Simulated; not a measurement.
Tetragonal perovskite PbTiO3, treated with LDA (plane waves, PAW).

Settings: plane-wave cutoff 520 eV, 6×6×6 k mesh, Fermi–Dirac smearing 0.01 eV, no spin polarisation, scalar-relativistic PAW data made under PBE.

Starting structure:

```yaml
crystal:
  lattice:
    - [3.90000, 0.00000, 0.00000]
    - [0.00000, 3.90000, 0.00000]
    - [0.00000, 0.00000, 4.15000]
  atoms:
    - { symbol: Ti, position: [0.50000, 0.50000, 0.53800] }
    - { symbol: Pb, position: [0.00000, 0.00000, 0.00000] }
    - { symbol: O, position: [0.50000, 0.50000, 0.11200] }
    - { symbol: O, position: [0.00000, 0.50000, 0.61200] }
    - { symbol: O, position: [0.50000, 0.00000, 0.61200] }
```

**Question.** Into what structure does the relaxation of cell and atoms lead at this level, with the symmetry of the start kept?

**Answer.** The volume decreases by 4.6 %; final space group P4mm.
```yaml
crystal:
  lattice:
    - [3.85453, 0.00000, 0.00000]
    - [0.00000, 3.85453, 0.00000]
    - [0.00000, 0.00000, 4.05489]
  atoms:
    - { symbol: Ti, position: [0.50000, 0.50000, 0.54025] }
    - { symbol: Pb, position: [0.00000, 0.00000, 0.00630] }
    - { symbol: O, position: [0.50000, 0.50000, 0.10189] }
    - { symbol: O, position: [0.00000, 0.50000, 0.61278] }
    - { symbol: O, position: [0.50000, 0.00000, 0.61278] }
```
